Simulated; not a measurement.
A computed series for ZnSe: response to strain

The parent structure is ZnSe in the zinc blende structure (space group F-43m, No. 216; a = 5.733 Å). Axes: x, y, z lie along the cube axes.

Strains are applied to the cell and any free atomic positions relax; under biaxial strain the out-of-plane vector relaxes too.

The values are results of PBE, no spin-orbit coupling, earlier PAW set, not measurements.

Notes on the quantities. pressure: mean of the normal stresses, compression positive; energy relative to the base: free energy F.

| case | pressure | volume per atom | energy relative to the base | electron mass |
|---|---|---|---|---|
| base | 0.00 GPa | 23.55 Å³ | 0 meV/atom | 0.089 mₑ (at Γ) |
| biaxial strain −4.63 %, plane normal [001], relaxed out of plane | 2.63 GPa | 22.52 Å³ | +26 meV/atom | 0.10 mₑ out of plane, 0.091 mₑ in plane (at Γ) |
| biaxial strain −1.58 %, plane normal [001], relaxed out of plane | 0.82 GPa | 23.22 Å³ | +2.8 meV/atom | 0.092 mₑ (at Γ) |
| biaxial strain +0.85 %, plane normal [110], relaxed out of plane | -0.62 GPa | 23.82 Å³ | ? | 0.087 mₑ (at Γ) |
| isotropic strain −1.54 % | 2.93 GPa | 22.48 Å³ | +9.4 meV/atom | 0.098 mₑ (at Γ) |
| isotropic strain −0.49 % | 0.86 GPa | 23.21 Å³ | +0.9 meV/atom | 0.092 mₑ (at Γ) |
| isotropic strain +0.87 % | -1.39 GPa | 24.17 Å³ | +2.8 meV/atom | ? |
| isotropic strain +3.34 % | -4.47 GPa | 25.99 Å³ | +37 meV/atom | 0.069 mₑ (at Γ) |
| uniaxial strain ε_zz = −4.05 % | 2.53 GPa | 22.60 Å³ | ? | 0.097 mₑ (at Γ) |
| tensor shear ε_yz = +2.84 % | 0.04 GPa | 23.53 Å³ | +8.8 meV/atom | – |

Q: What belongs in the blanks?

A: 
- biaxial strain +0.85 %, plane normal [110], relaxed out of plane, energy relative to the base: +1.2 meV/atom
- isotropic strain +0.87 %, electron mass: 0.084 mₑ (at Γ)
- uniaxial strain ε_zz = −4.05 %, energy relative to the base: +9.9 meV/atom

A biaxial case was relaxed in a doubled cell and then solved in the primitive one. The levels and masses belong to the bands next to the band gap. Masses are band curvatures over ±0.01 Å⁻¹ around the edge. No phonon test of stability was made.
